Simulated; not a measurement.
HgO (P3₂21, No. 154, 6 atoms in the cell; start mp-1077107; a measured phase of this formula has another space group) was calculated with r²SCAN+rVV10 (plane waves, PAW).

Numerical settings: plane-wave cutoff 560 eV, 12×12×4 k mesh (along the axes of the cell as run), Fermi–Dirac smearing 0.01 eV, scalar-relativistic PAW data made under PBE.

Cell (relaxed at this level):

```yaml
crystal:
  lattice:
    - [3.56730, 0.00000, 0.00000]
    - [-1.78365, 3.08937, 0.00000]
    - [0.00000, 0.00000, 8.73210]
  atoms:
    - { symbol: Hg, position: [0.75741, 0.75741, 0.00000] }
    - { symbol: Hg, position: [0.24259, 0.00000, 0.66667] }
    - { symbol: Hg, position: [0.00000, 0.24259, 0.33333] }
    - { symbol: O, position: [0.46294, 0.46294, 0.50000] }
    - { symbol: O, position: [0.53706, 0.00000, 0.16667] }
    - { symbol: O, position: [0.00000, 0.53706, 0.83333] }
```

### Question
What does this level give for the band gap?

### Answer

- band gap: 1.59 eV (on the SCF k mesh)

Note: the relaxation could not lower the start's symmetry, so the cell can be a saddle point above a distorted one.

Spin–orbit coupling is not included.

Computed values are for the static lattice.

A start named mp-… is a Materials Project structure, which need not be a measured phase.

The program is an electronic-structure code.
